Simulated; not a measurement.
Partial pair distribution functions of a relaxed model of amorphous Ge$_{24}$Sb$_{12}$Te$_{30}$N$_{3}$, broadened by 0.06 Å; density 6.18 g/cm³. Calculation: PBE-D3(BJ), scalar-relativistic without spin-orbit coupling, PAW (unnamed code default set, large-core Te) (plane waves to 420 eV).

It comes from a melt-quench run on a machine-learned potential (CHGNet), relaxed afterwards by DFT. N atoms were pushed apart under 1.9 Å during the dynamics, to hinder bonds among them. The hot cell started wider than the set density and was brought back towards it in steps. It is the lowest in DFT energy of 3 quenches. It is a model cell: composition and starting density were chosen by hand, and all elements were melted together. The geometry includes D3(BJ) dispersion. Its density started from a set value of 5.60 and ended at 6.18 g/cm³. The quench (nominally 100 K/ps over its main leg) was far faster than any real one, so the model tends to hold more defects than a real film. One small periodic cell is one sample of the glass; other quenches scatter about these values. Volume and shape were free in the relaxation. On a 2×2×2 Γ-centred mesh force components of up to 0.24 eV/Å stay, since the relaxation ran on one k-point at (1/4, 1/4, 1/4).

```csv
r (Å),g Ge-Te,g Sb-Te,g Ge-Ge,g Sb-Sb
2.30,0.00,0.00,0.01,0.00
2.40,0.00,0.00,0.30,0.00
2.50,0.07,0.00,0.99,0.00
2.60,0.66,0.00,0.39,0.00
2.70,2.99,0.10,0.39,0.01
2.80,5.69,1.80,0.95,0.71
2.90,3.96,4.27,1.28,3.89
3.00,1.89,3.08,0.69,3.79
3.10,1.71,2.18,1.59,1.16
3.20,0.97,1.85,2.11,0.82
3.30,1.30,1.24,1.74,2.45
3.40,1.05,1.62,1.44,0.64
3.50,0.52,1.23,1.40,0.59
3.60,0.71,1.59,1.71,0.95
3.70,0.82,2.10,1.21,0.14
3.80,0.65,1.28,1.22,0.67
3.90,0.69,1.03,1.35,0.67
4.00,0.75,1.08,1.18,0.04
4.10,0.91,1.33,1.34,0.04
4.20,0.91,0.89,1.44,0.60
4.30,1.07,0.96,0.62,1.04
4.40,0.66,1.11,1.28,2.51
4.50,0.75,0.93,1.37,2.84
4.60,1.11,0.58,0.73,1.09
4.70,0.88,0.57,0.94,0.39
4.80,0.59,0.70,0.75,0.49
4.90,0.54,0.64,0.65,1.18
5.00,0.69,0.60,0.95,0.97
5.10,0.84,0.69,0.88,1.41
5.20,0.95,0.67,0.83,1.62
5.30,0.56,0.74,0.61,0.74
5.40,0.53,0.70,0.88,0.24
5.50,0.87,0.69,1.02,1.25
5.60,1.11,0.71,1.05,1.19
5.70,0.99,0.79,0.84,0.62
5.80,1.21,0.83,0.75,0.26
```

Within 3.02 Å each Ge has 2.29 Te neighbours on average.
